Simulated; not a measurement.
Start of a relaxation of (Ca,Sr)ZrO3 alloy cell CaSr3Zr4O12 (GdFeO3-type perovskite start), prepared with a machine-learned potential:

```xyz
20
Lattice="-0.0009 0.0000 5.8053 5.8918 0.0000 -0.0009 0.0000 8.2532 0.0000" Properties=species:S:1:pos:R:3 pbc="T T T"
Sr     3.1211     2.0633     0.0476
Ca     2.6673     6.1899     5.7510
Sr     5.6989     6.1899     2.9295
Sr     0.2201     2.0633     2.8435
Zr    -0.0124    -0.0161    -0.0009
Zr     2.9491    -0.0223     2.8979
Zr     2.9491     4.1490     2.8979
Zr    -0.0124     4.1427    -0.0009
O      1.6894     3.7713     1.2348
O      4.1509     4.5583     4.6255
O      1.2558     4.4817     4.1348
O      4.6715     3.8103     1.7062
O      4.6715     0.3164     1.7062
O      1.2558     7.8981     4.1348
O      4.1509     7.8216     4.6255
O      1.6893     0.3553     1.2348
O      5.7294     2.0633     5.3451
O      0.2559     6.1899     0.4554
O      3.0703     6.1899     2.3212
O      2.8465     2.0633     3.3502
```

Level of theory: PBE (plane waves to 420 eV, PAW). Spin–orbit coupling is left out. Its k-point mesh 4×4×3, Fermi–Dirac width 0.01 eV.

Held fixed: nothing of the cell; free forces relaxed under 0.03 eV/Å.

Q: What does it relax into, and how much energy is released?

A: The energy falls by 0.043 eV, and the end has space group Pm, which the start had and the run cannot lower.

```xyz
20
Lattice="-0.0059 0.0000 5.7729 5.8614 0.0000 -0.0060 0.0000 8.2145 0.0000" Properties=species:S:1:pos:R:3 pbc="T T T"
Sr     3.1092     2.0536     0.0409
Ca     2.6651     6.1609     5.7187
Sr     5.6645     6.1609     2.9124
Sr     0.2174     2.0536     2.8295
Zr    -0.0107    -0.0163     0.0013
Zr     2.9311    -0.0216     2.8785
Zr     2.9311     4.1288     2.8785
Zr    -0.0107     4.1235     0.0013
O      1.6748     3.7515     1.2331
O      4.1243     4.5427     4.5929
O      1.2457     4.4412     4.1142
O      4.6411     3.8019     1.6876
O      4.6411     0.3054     1.6876
O      1.2457     7.8806     4.1142
O      4.1243     7.7790     4.5929
O      1.6748     0.3558     1.2331
O      5.6980     2.0536     5.3152
O      0.2464     6.1609     0.4443
O      3.0311     6.1609     2.3091
O      2.8550     2.0536     3.3165
```
